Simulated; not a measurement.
Step 2 of the relaxation of B on the Si site + As on the Si site in silicon, charge 0: positions (Å) and forces (eV/Å). These are PBE, PAW (plane waves to 420 eV) values and carry that method's errors. Γ-point k-points, no spin polarisation. The relaxation began from host sites, with small random moves.

```
216
Lattice="16.4100 0.0000 0.0000 0.0000 16.4100 0.0000 0.0000 0.0000 16.4100" Properties=species:S:1:pos:R:3:forces:R:3 pbc="T T T"
B     -0.0401    -0.0367    -0.0531   -0.0603   -0.0669   -0.0002
Si     0.0122     2.7082     2.7210   -0.3851    0.3841    0.2648
As     1.2611     1.2854     1.2690   -0.1443   -0.6986   -0.5170
Si     1.3745     4.0961     4.0968    0.0860   -0.0772   -0.0798
Si     2.7478    -0.0177     2.7179   -0.1279    0.0088    0.1968
Si     2.7129     2.7352    -0.0260    0.2650    0.0748    0.0481
Si     4.1040     1.3692     4.0979   -0.0852    0.0891   -0.0447
Si     4.0943     4.0977     1.3662   -0.0737   -0.1004    0.0438
Si     0.0049     0.0000     5.4705   -0.0265    0.0134   -0.0013
Si    -0.0020     2.7359     8.2106    0.0060    0.0291   -0.0207
Si     1.3650     1.3704     6.8419    0.0175   -0.0298    0.0053
Si     1.3701     4.1051     9.5732   -0.0105   -0.0462    0.0281
Si     2.7384     0.0022     8.2071   -0.0521   -0.0075    0.0005
Si     2.7343     2.7328     5.4746    0.0241   -0.0027   -0.0202
Si     4.1057     1.3677     9.5713   -0.0076   -0.0090    0.0593
Si     4.1069     4.1029     6.8370   -0.0274   -0.0200    0.0222
Si     0.0043     0.0001    10.9459   -0.0338   -0.0041    0.0296
Si    -0.0232     2.7080    13.6869    0.0681   -0.0846    0.1045
Si     1.3706     1.3669    12.3162   -0.0089    0.0102    0.0169
Si     1.3483     4.0967    15.0391   -0.1253    0.0764   -0.1444
Si     2.7087    -0.0168    13.6994    0.0103    0.0547   -0.0033
Si     2.7314     2.7290    10.9438    0.0414    0.0360   -0.0193
Si     4.0944     1.3535    15.0433    0.0170    0.0087   -0.0891
Si     4.1027     4.1004    12.3099   -0.0205   -0.0211   -0.0296
Si    -0.0032     5.4764     0.0021    0.0332   -0.0506    0.0157
Si    -0.0040     8.2061     2.7392    0.0066    0.0175   -0.0355
Si     1.3652     6.8439     1.3671    0.0159   -0.0230    0.0273
Si     1.3667     9.5709     4.1016    0.0306    0.0203    0.0158
Si     2.7380     5.4715     2.7319   -0.0583    0.0239   -0.0093
Si     2.7360     8.2100     0.0019    0.0136   -0.0320   -0.0362
Si     4.1042     6.8341     4.1025    0.0114    0.0309    0.0063
Si     4.1061     9.5719     1.3693   -0.0290    0.0346   -0.0233
Si    -0.0027     5.4645     5.4629   -0.0514   -0.0054    0.0365
Si    -0.0013     8.2072     8.2006   -0.0012   -0.0114    0.0151
Si     1.3676     6.8363     6.8366    0.0277   -0.0629   -0.0254
Si     1.3673     9.5717     9.5705    0.0203    0.0235    0.0518
Si     2.7363     5.4674     8.2074   -0.0065    0.0259   -0.0414
Si     2.7361     8.2013     5.4705   -0.0240    0.0212   -0.0355
Si     4.0989     6.8392     9.5735    0.0323   -0.0108    0.0096
Si     4.1013     9.5708     6.8349    0.0277    0.0453    0.0248
Si     0.0013     5.4738    10.9381    0.0282   -0.0258    0.0182
Si    -0.0023     8.2080    13.6782    0.0419   -0.0337    0.0062
Si     1.3680     6.8360    12.3095   -0.0137   -0.0012    0.0634
Si     1.3680     9.5778    15.0453   -0.0104   -0.0092   -0.0245
Si     2.7389     5.4640    13.6826   -0.0198    0.0111   -0.0177
Si     2.7369     8.2041    10.9455   -0.0276    0.0233   -0.0287
Si     4.1056     6.8372    15.0432   -0.0461    0.0276    0.0265
Si     4.0986     9.5751    12.3140    0.0200    0.0116   -0.0045
Si     0.0037    10.9482    -0.0002   -0.0182   -0.0040    0.0307
Si    -0.0208    13.6890     2.7116    0.0362    0.1456   -0.1849
Si     1.3705    12.3184     1.3672   -0.0027   -0.0285    0.0426
Si     1.3522    15.0373     4.0900    0.0419    0.0042   -0.0135
Si     2.7337    10.9398     2.7290   -0.0054    0.0268    0.0404
Si     2.7120    13.6925    -0.0171   -0.0732    0.1250    0.0390
Si     4.1006    12.3077     4.1045   -0.0296   -0.0014   -0.0333
Si     4.1008    15.0375     1.3525    0.0549   -0.1031   -0.1107
Si    -0.0057    10.9403     5.4663    0.0970    0.0075    0.0214
Si     0.0015    13.6735     8.2072   -0.0159    0.0492    0.0251
Si     1.3628    12.3111     6.8367    0.0116   -0.0267   -0.0346
Si     1.3684    15.0451     9.5775    0.0267   -0.0367   -0.0239
Si     2.7335    10.9431     8.2040    0.0322   -0.0120   -0.0148
Si     2.7332    13.6815     5.4679    0.0119   -0.0070   -0.0292
Si     4.1049    12.3068     9.5756   -0.0158    0.0185   -0.0071
Si     4.0998    15.0451     6.8380    0.0358   -0.0150   -0.0042
Si     0.0016    10.9451    10.9422   -0.0411   -0.0165    0.0293
Si     0.0161    13.7082    13.7037    0.0862    0.1033    0.1594
Si     1.3616    12.3208    12.3162    0.0066    0.0408    0.0690
Si     1.2949    15.1604    15.1529   -0.6703    0.1883    0.2917
Si     2.7313    10.9487    13.6759    0.0239   -0.0046    0.0234
Si     2.7362    13.6736    10.9468    0.0200    0.0354   -0.0327
Si     4.0993    12.3143    15.0527   -0.0520    0.0181   -0.1041
Si     4.0990    15.0472    12.3178   -0.0840   -0.0463    0.0264
Si     5.4731     0.0042     0.0036    0.0037   -0.0217   -0.0134
Si     5.4714     2.7383     2.7349    0.0015   -0.0317   -0.0344
Si     6.8405     1.3657     1.3702    0.0162    0.0453    0.0068
Si     6.8347     4.1040     4.1057    0.0255    0.0048    0.0090
Si     8.2114    -0.0009     2.7346   -0.0127   -0.0156    0.0012
Si     8.2080     2.7375     0.0032   -0.0143   -0.0191   -0.0216
Si     9.5729     1.3688     4.1035    0.0577   -0.0049   -0.0321
Si     9.5736     4.1041     1.3718    0.0081    0.0313   -0.0222
Si     5.4736    -0.0037     5.4672   -0.0358   -0.0699   -0.0146
Si     5.4718     2.7301     8.2029    0.0058    0.0296    0.0027
Si     6.8404     1.3637     6.8372   -0.0093    0.0592   -0.0309
Si     6.8350     4.1041     9.5690   -0.0117   -0.0097    0.0213
Si     8.2080    -0.0027     8.2034   -0.0288   -0.0013    0.0421
Si     8.2075     2.7334     5.4685   -0.0543   -0.0082   -0.0014
Si     9.5693     1.3660     9.5756    0.0304    0.0330   -0.0016
Si     9.5693     4.1002     6.8353    0.0289    0.0096    0.0537
Si     5.4710    -0.0071    10.9410   -0.0377    0.0690    0.0133
Si     5.4690     2.7356    13.6786   -0.0392   -0.0233    0.0252
Si     6.8372     1.3649    12.3072   -0.0174   -0.0072    0.0149
Si     6.8367     4.1010    15.0421    0.0310   -0.0161    0.0161
Si     8.2096     0.0011    13.6736   -0.0143    0.0079    0.0279
Si     8.2005     2.7378    10.9387    0.0070   -0.0011    0.0127
Si     9.5773     1.3704    15.0437   -0.0361   -0.0411    0.0204
Si     9.5715     4.0983    12.3105    0.0128    0.0299    0.0028
Si     5.4674     5.4641    -0.0034   -0.0058    0.0114   -0.0233
Si     5.4681     8.2060     2.7322    0.0247   -0.0247    0.0455
Si     6.8350     6.8352     1.3701   -0.0006   -0.0096   -0.0121
Si     6.8390     9.5748     4.0977   -0.0146    0.0048    0.0068
Si     8.2029     5.4714     2.7390    0.0148   -0.0214   -0.0179
Si     8.2057     8.2033    -0.0030   -0.0190   -0.0107    0.0661
Si     9.5699     6.8379     4.1054    0.0509    0.0111   -0.0086
Si     9.5748     9.5706     1.3667   -0.0080    0.0458    0.0037
Si     5.4705     5.4716     5.4742   -0.0045   -0.0119   -0.0390
Si     5.4694     8.2076     8.2095   -0.0073   -0.0174   -0.0364
Si     6.8355     6.8375     6.8373    0.0156    0.0588    0.0295
Si     6.8360     9.5750     9.5759    0.0298   -0.0028   -0.0193
Si     8.2018     5.4706     8.2044    0.0492    0.0108   -0.0051
Si     8.2025     8.2076     5.4680    0.0170    0.0066    0.0424
Si     9.5749     6.8382     9.5732   -0.0564   -0.0077    0.0107
Si     9.5745     9.5748     6.8393   -0.0028   -0.0304   -0.0390
Si     5.4666     5.4691    10.9398    0.0204    0.0269    0.0122
Si     5.4716     8.2082    13.6784   -0.0160   -0.0198   -0.0286
Si     6.8371     6.8418    12.3068   -0.0172   -0.0243   -0.0140
Si     6.8411     9.5702    15.0444   -0.0184    0.0637   -0.0292
Si     8.2008     5.4713    13.6752    0.0178   -0.0192   -0.0243
Si     8.2062     8.2096    10.9410    0.0002   -0.0403   -0.0226
Si     9.5679     6.8364    15.0430    0.0406   -0.0074   -0.0534
Si     9.5738     9.5701    12.3099    0.0228    0.0274   -0.0077
Si     5.4715    10.9404     0.0001   -0.0125    0.0104    0.0288
Si     5.4650    13.6809     2.7382    0.0214   -0.0094    0.0391
Si     6.8354    12.3128     1.3667   -0.0151   -0.0196    0.0208
Si     6.8446    15.0405     4.1021   -0.0186    0.0055   -0.0107
Si     8.2077    10.9448     2.7341   -0.0043   -0.0100   -0.0026
Si     8.2056    13.6738     0.0026    0.0159    0.0167   -0.0455
Si     9.5773    12.3086     4.1053   -0.0285    0.0236   -0.0313
Si     9.5769    15.0393     1.3663    0.0016    0.0409   -0.0109
Si     5.4722    10.9431     5.4673   -0.0212   -0.0475    0.0124
Si     5.4728    13.6755     8.2045   -0.0366   -0.0262   -0.0167
Si     6.8397    12.3064     6.8350   -0.0114   -0.0107    0.0545
Si     6.8394    15.0394     9.5715   -0.0100    0.0125   -0.0085
Si     8.2077    10.9384     8.2055   -0.0235    0.0362    0.0271
Si     8.2064    13.6728     5.4747    0.0218    0.0094   -0.0392
Si     9.5728    12.3089     9.5774    0.0129   -0.0418   -0.0381
Si     9.5725    15.0414     6.8407    0.0404   -0.0083   -0.0629
Si     5.4708    10.9381    10.9446   -0.0243    0.0131    0.0051
Si     5.4663    13.6739    13.6748    0.0204    0.0235    0.0609
Si     6.8352    12.3075    12.3127    0.0417    0.0006   -0.0348
Si     6.8386    15.0440    15.0429    0.0025   -0.0156   -0.0297
Si     8.2091    10.9399    13.6765   -0.0248   -0.0067    0.0007
Si     8.2036    13.6740    10.9368   -0.0131   -0.0183    0.0691
Si     9.5768    12.3049    15.0429   -0.0138    0.0328    0.0200
Si     9.5717    15.0399    12.3049    0.0143    0.0145    0.0127
Si    10.9452    -0.0008    -0.0022   -0.0094    0.0267    0.0498
Si    10.9438     2.7344     2.7310   -0.0139   -0.0208    0.0331
Si    12.3142     1.3666     1.3700    0.0053    0.0170   -0.0234
Si    12.3082     4.1045     4.0991   -0.0164   -0.0375    0.0276
Si    13.6914    -0.0229     2.7050    0.1594    0.0032   -0.1317
Si    13.6954     2.7052    -0.0190    0.0823   -0.1217   -0.0388
Si    15.0398     1.3490     4.0909    0.0019   -0.0421   -0.0119
Si    15.0433     4.0871     1.3513   -0.0018   -0.0034    0.0451
Si    10.9434    -0.0038     5.4668   -0.0241    0.0237   -0.0075
Si    10.9394     2.7317     8.2053    0.0002    0.0225   -0.0258
Si    12.3075     1.3645     6.8315    0.0697    0.0260    0.0071
Si    12.3062     4.1032     9.5721    0.0145   -0.0241    0.0344
Si    13.6798    -0.0003     8.2034   -0.0199    0.0626    0.0161
Si    13.6838     2.7363     5.4591   -0.0387    0.0050    0.0313
Si    15.0462     1.3682     9.5783   -0.0257   -0.0366   -0.0098
Si    15.0396     4.1021     6.8402    0.0282   -0.0069   -0.0240
Si    10.9415     0.0049    10.9453    0.0436   -0.0598   -0.0001
Si    10.9436     2.7331    13.6793    0.0284    0.0465   -0.0240
Si    12.3176     1.3602    12.3218    0.0759    0.0787    0.0206
Si    12.3137     4.1016    15.0495    0.0397   -0.1020   -0.0438
Si    13.7043     0.0143    13.7065   -0.0019   -0.1138   -0.0643
Si    13.6788     2.7365    10.9438   -0.0688   -0.0175   -0.0039
Si    15.1387     1.2644    15.1243    0.4281   -0.3108    0.5502
Si    15.0529     4.0985    12.3067   -0.0829   -0.0249    0.0633
Si    10.9392     5.4741    -0.0035    0.0076   -0.0623    0.0619
Si    10.9418     8.2067     2.7346   -0.0078   -0.0373    0.0536
Si    12.3070     6.8376     1.3652    0.0431   -0.0247    0.0217
Si    12.3090     9.5757     4.1036    0.0157    0.0022   -0.0345
Si    13.6787     5.4619     2.7350    0.0482    0.0322   -0.0275
Si    13.6760     8.2081     0.0041    0.0023    0.0108   -0.0340
Si    15.0406     6.8397     4.1042   -0.0225   -0.0485   -0.0331
Si    15.0439     9.5793     1.3697    0.0235   -0.0145   -0.0297
Si    10.9408     5.4677     5.4732   -0.0128    0.0199   -0.0293
Si    10.9400     8.2061     8.2089   -0.0066   -0.0011   -0.0380
Si    12.3056     6.8363     6.8418   -0.0147    0.0218   -0.0196
Si    12.3057     9.5749     9.5711   -0.0023   -0.0022    0.0437
Si    13.6728     5.4732     8.2063    0.0271   -0.0144    0.0199
Si    13.6717     8.2032     5.4728   -0.0040    0.0153   -0.0031
Si    15.0434     6.8433     9.5730   -0.0349   -0.0268   -0.0067
Si    15.0393     9.5741     6.8371   -0.0109   -0.0081   -0.0270
Si    10.9391     5.4718    10.9427   -0.0032   -0.0374   -0.0055
Si    10.9401     8.2003    13.6753    0.0115    0.0381    0.0241
Si    12.3100     6.8388    12.3057    0.0055   -0.0412    0.0326
Si    12.3068     9.5762    15.0423    0.0304   -0.0536   -0.0176
Si    13.6756     5.4616    13.6724    0.0186    0.0573   -0.0085
Si    13.6732     8.2088    10.9401    0.0204    0.0114   -0.0007
Si    15.0401     6.8359    15.0435   -0.0428    0.0286   -0.0386
Si    15.0401     9.5736    12.3121    0.0077    0.0499   -0.0286
Si    10.9466    10.9403     0.0015    0.0095    0.0644    0.0121
Si    10.9427    13.6764     2.7360    0.0465   -0.0124    0.0149
Si    12.3209    12.3217     1.3621    0.0412    0.0639    0.0007
Si    12.3179    15.0475     4.0986    0.0138   -0.0785   -0.0663
Si    13.6760    10.9466     2.7322    0.0030    0.0093    0.0651
Si    13.7113    13.7130     0.0140   -0.0546   -0.0866   -0.0709
Si    15.0526    12.3142     4.1001   -0.1446    0.0257   -0.0750
Si    15.1448    15.1363     1.2583    0.4416    0.5076   -0.2777
Si    10.9423    10.9437     5.4695    0.0020   -0.0390    0.0363
Si    10.9376    13.6760     8.2059    0.0448   -0.0194    0.0264
Si    12.3095    12.3076     6.8393   -0.0006    0.0420   -0.0237
Si    12.3085    15.0464     9.5697   -0.0103   -0.0105    0.0422
Si    13.6729    10.9372     8.2047    0.0202    0.0453    0.0199
Si    13.6796    13.6769     5.4686   -0.0176   -0.0243    0.0182
Si    15.0390    12.3088     9.5731    0.0089   -0.0138    0.0054
Si    15.0445    15.0432     6.8396    0.0292   -0.0289   -0.0234
Si    10.9431    10.9423    10.9455   -0.0181   -0.0077   -0.0182
Si    10.9403    13.6807    13.6790    0.0580   -0.0003    0.0100
Si    12.3095    12.3127    12.3074    0.0182    0.0069    0.0430
Si    12.3182    15.0478    15.0480    0.0117   -0.0584   -0.0710
Si    13.6787    10.9473    13.6826    0.0038    0.0191   -0.0242
Si    13.6800    13.6828    10.9422   -0.0240   -0.0067    0.0002
Si    15.0489    12.3208    15.0465   -0.0380    0.0277   -0.0404
Si    15.0477    15.0413    12.3188   -0.0476    0.0456    0.0052
```

The cell's energy here lies 0.20 eV above the relaxed end, reached after 5 steps.
